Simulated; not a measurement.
Cell and atoms of liquid or glassy (it is in mid-quench) In12Ga6Zn6O33: The frame is taken from the quench, at a set temperature of 1035 K (mean kinetic temperature of the ramp that ends there 1329 K), run with the CHGNet potential and a short-range wall. O atoms were pushed apart under 1.9 Å during the dynamics, to hinder bonds among them. The volume is set by the preparation, not predicted. It is a model cell: composition and starting density were chosen by hand, and all elements were melted together. The stretch lasted under a few ps.

```
CELL_PARAMETERS angstrom
      9.40216     0.00000     0.00000
      0.00000     9.40216     0.00000
      0.00000     0.00000     9.40216
ATOMIC_POSITIONS crystal
  In 0.00303 0.79769 0.77906
  In 0.64844 0.66412 0.97916
  In 0.38042 0.89588 0.88724
  In 0.79010 0.59256 0.62526
  In 0.41597 0.44253 0.15628
  In 0.89096 0.91555 0.41480
  In 0.44157 0.44730 0.48024
  In 0.26754 0.97612 0.29413
  In 0.10344 0.32327 0.31059
  In 0.50414 0.12284 0.54317
  In 0.16169 0.19002 0.97252
  In 0.97117 0.66561 0.15125
  Ga 0.13478 0.07368 0.63704
  Ga 0.82671 0.35699 0.01141
  Ga 0.87346 0.06681 0.09811
  Ga 0.86254 0.22888 0.48059
  Ga 0.19107 0.55641 0.92509
  Ga 0.58179 0.38574 0.78157
  Zn 0.14497 0.66650 0.45741
  Zn 0.70493 0.97516 0.83266
  Zn 0.51796 0.76555 0.29823
  Zn 0.09542 0.41389 0.67377
  Zn 0.54134 0.07417 0.17907
  Zn 0.76725 0.54345 0.32795
  O  0.73133 0.72740 0.44097
  O  0.52523 0.46029 0.97245
  O  0.17942 0.03298 0.84026
  O  0.20889 0.37237 0.85945
  O  0.27658 0.09416 0.49644
  O  0.44158 0.28398 0.66170
  O  0.01739 0.21920 0.61808
  O  0.52771 0.81438 0.07266
  O  0.99535 0.52624 0.33005
  O  0.56478 0.53967 0.65769
  O  0.00220 0.59300 0.63708
  O  0.50704 0.57179 0.30739
  O  0.22591 0.46673 0.46601
  O  0.00443 0.60462 0.93081
  O  0.33096 0.02311 0.08609
  O  0.97678 0.26863 0.07161
  O  0.53798 0.96893 0.72115
  O  0.48531 0.94998 0.34137
  O  0.88754 0.98057 0.90785
  O  0.02184 0.91485 0.58785
  O  0.78857 0.74425 0.79292
  O  0.25244 0.72844 0.81293
  O  0.75207 0.38750 0.47704
  O  0.70074 0.18515 0.10150
  O  0.48214 0.26373 0.33516
  O  0.76417 0.42532 0.83040
  O  0.74065 0.08366 0.49290
  O  0.86159 0.89569 0.18891
  O  0.24252 0.59074 0.11165
  O  0.11551 0.80468 0.28417
  O  0.78273 0.51820 0.10509
  O  0.25015 0.27462 0.15670
  O  0.93512 0.16115 0.31642
```

The numbers are results of PBE, scalar-relativistic without spin-orbit coupling (plane waves to 420 eV, PAW), not measurements. Sampling: the zone centre alone; Fermi-Dirac width 0.1 eV; no spin polarisation.

What static pressure (without the ions' kinetic part) does the frame have on this sampling and cutoff?

-1.22 GPa

List the forces that the calculation returns.


| atom | Fx | Fy | Fz |
|---|---|---|---|
| In1 | 1.08 | -0.72 | 1.57 |
| In2 | 0.96 | -1.50 | -1.23 |
| In3 | -0.47 | 0.17 | 0.49 |
| In4 | -2.89 | -0.72 | -0.26 |
| In5 | -1.49 | -1.12 | -0.18 |
| In6 | -2.09 | -0.32 | -1.18 |
| In7 | 1.53 | -0.83 | 1.82 |
| In8 | -0.65 | -0.02 | 0.13 |
| In9 | -0.14 | 1.14 | -0.16 |
| In10 | 1.47 | -2.39 | -1.83 |
| In11 | 1.01 | 1.16 | 1.19 |
| In12 | 1.76 | 0.50 | -0.49 |
| Ga13 | 1.41 | -1.16 | 0.52 |
| Ga14 | -2.91 | 0.31 | -1.63 |
| Ga15 | -1.20 | 0.85 | -0.17 |
| Ga16 | -1.10 | 0.94 | 1.33 |
| Ga17 | 1.61 | 1.05 | 0.35 |
| Ga18 | -2.30 | 0.40 | -0.10 |
| Zn19 | -1.36 | -1.20 | -0.89 |
| Zn20 | 0.17 | -0.58 | -1.08 |
| Zn21 | 0.94 | -0.27 | -0.04 |
| Zn22 | 0.53 | -0.51 | -0.06 |
| Zn23 | 0.02 | 0.84 | -0.11 |
| Zn24 | -0.25 | -0.69 | 0.37 |
| O25 | 1.18 | 0.00 | -0.64 |
| O26 | 0.23 | 0.36 | -1.28 |
| O27 | 0.27 | -1.57 | -3.25 |
| O28 | -0.51 | 0.84 | -1.71 |
| O29 | -0.85 | -0.70 | -0.25 |
| O30 | 0.91 | 1.53 | 1.73 |
| O31 | -1.06 | 2.55 | -0.27 |
| O32 | 0.19 | 0.18 | -0.81 |
| O33 | -0.73 | 0.25 | -0.68 |
| O34 | -0.08 | 0.54 | -0.57 |
| O35 | 2.12 | 0.71 | -0.50 |
| O36 | 0.76 | 0.12 | 0.05 |
| O37 | -0.59 | 0.06 | 0.56 |
| O38 | -0.93 | 1.28 | 0.98 |
| O39 | 0.39 | 0.10 | -0.68 |
| O40 | 1.19 | -1.88 | -0.10 |
| O41 | -0.38 | 0.00 | 1.62 |
| O42 | 0.02 | 0.85 | 0.45 |
| O43 | 0.04 | 0.97 | 0.55 |
| O44 | 0.84 | -0.38 | 0.45 |
| O45 | -1.99 | 0.16 | 0.72 |
| O46 | -0.73 | -0.20 | 0.13 |
| O47 | 0.28 | 1.43 | 0.18 |
| O48 | 0.79 | -0.75 | -0.91 |
| O49 | -0.05 | 0.43 | 0.09 |
| O50 | 1.29 | -1.34 | 0.25 |
| O51 | -1.38 | -1.64 | 0.90 |
| O52 | 0.00 | -1.14 | 0.55 |
| O53 | 0.38 | -0.66 | 0.01 |
| O54 | 0.45 | 0.26 | 2.07 |
| O55 | -0.45 | 2.31 | 1.90 |
| O56 | 0.39 | 0.61 | 0.86 |
| O57 | 2.36 | -0.61 | -0.75 |
(forces in eV/Å)
